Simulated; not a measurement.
KVF3, element substitutions

The parent structure is KVF₃ in the cubic perovskite structure (space group Pm-3m, No. 221; a = 4.1288 Å; ferromagnetic).

Each row replaces one element on all its sites; cell and atoms are relaxed.

All numbers come from plane-wave PAW DFT at the r2SCAN level (unnamed code 500 eV), no spin-orbit coupling, earlier PAW set.

```json
[
 {"variant": "base", "largest site moment": "2.25 μB", "lattice parameter a": "4.129 Å"},
 {"variant": "F → I", "largest site moment": "2.66 μB", "lattice parameter a": "5.727 Å"},
 {"variant": "V → Ta", "largest site moment": "1.28 μB", "lattice parameter a": "4.359 Å"},
 {"variant": "K → Na", "largest site moment": "2.23 μB", "lattice parameter a": "4.076 Å"}
]
```

Other magnetic orders, which the real material may have, were not ruled out. Whether these cells are dynamically stable was not tested. As relaxed here, KVI3 and KTaF3 are hypothetical phases, not in the database extracts checked. For NaVF3 in this form, whether it has been made was not checked. No Hubbard U is applied, and correlation can decide whether such a compound is a metal. Many cubic perovskites are stable only at high temperature; tilts and polar distortions were not tested.
